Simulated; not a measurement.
Migration barriers of interstitials in covalent semiconductors: PBE bands (plane waves to 420 eV, PAW, climbing-image NEB) beside the CHGNet universal potential on its own band (it has no charge state). Forward barriers of single hops from the lowest site run, static nuclei, no finite-size correction. The rows are a random draw from the bands that converged and passed our checks of state and shape. Saddle orders were checked for a part of the study's bands only and are not shown. Charge states are imposed. Spin-orbit coupling is left out.

| Defect | Route | Hop (Å), direction in the unit cell | End over start, densest mesh run (eV) | Cell and PBE mesh | CHGNet k-points | PBE (eV) |
|---|---|---|---|---|---|---|
| interstitial Li in zinc-blende InP, charge +1 | Li moves farthest | 2.59 along (0.25, 0.25, -0.25) | 0.48 | 64 sites, one k-point at (0.250, 0.250, 0.250) | none | 0.57 |
| interstitial Au in silicon, charge +1 | Au moves farthest | 1.80 along (-0.22, 0.25, -0.03) | 0.04 | 64 sites, 2×2×2 shifted | none | 0.09 |
| interstitial Na in zinc-blende GaAs, charge +1 | Na moves farthest | 2.49 along (0.25, 0.25, 0.25) | 0.13 | 64 sites, one k-point at (0.250, 0.250, 0.250) | none | 0.88 |
| interstitial Al in 2H silicon carbide, charge +3 | Al moves farthest | 2.52 along (0.00, 0.00, 0.50) | 0.00 | 72 sites, Γ | none | 2.90 |
| interstitial C in diamond, charge +2 | C moves farthest | 1.32 along (0.25, -0.11, 0.25) | 0.00 | 64 sites, 2×2×2 shifted | none | 1.51 |
| interstitial Li in silicon, charge +1 | Li moves farthest | 2.36 along (-0.25, 0.25, -0.25) | 0.00 | 216 sites, Γ | none | 0.60 |
| interstitial Cu in zinc-blende GaAs, charge +1 | Cu moves farthest | 3.32 along (0.40, 0.40, 0.10) | 0.00 | 64 sites, one k-point at (0.250, 0.250, 0.250) | none | 0.22 |

What does CHGNet give for each row, and how does it differ from PBE over these rows?

In the order of the rows: 0.25, 0.06, 0.51, 1.79, 0.12, 0.21, 0.19 eV. Against PBE it lies higher in 0 of 7 rows and lower in 5 (differences over 0.07 eV). The mean difference is -0.52 eV (median -0.37) and the mean size 0.52 eV; the largest, -1.39 eV, is in row 5.
